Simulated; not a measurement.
The reference is MgS in the rock salt structure (space group Fm-3m, No. 225; a = 5.230 Å). Axes: x, y, z lie along the cube axes.

All numbers come from an electronic-structure code, PBE, PAW, cutoff 420 eV, scalar-relativistic without spin-orbit coupling.

For the base:

| Quantity | Value |
|---|---|
| Pressure | 0.00 GPa |
| Band gap | 2.76 eV |

Perturbation: tensile biaxial strain of 2.08 % in the plane normal to [111], as in epitaxy on a mismatched substrate; the out-of-plane cell vector and the atoms relax.

Task: How does this affect the pressure?

Result: The pressure (mean of the normal stresses, compression positive) goes from zero to -2.10 GPa.

Task: Estimate the effect on the band gap.

Result: The band gap shrinks by 0.26 eV, from 2.76 eV to 2.50 eV.

Task: Predict the new hole mass.

Result: The hole mass comes out as 0.19 mₑ out of plane, 2.0 mₑ in plane (at Γ).

Effective masses come from finite differences of ±0.01 Å⁻¹. Stability against distortions was not tested.
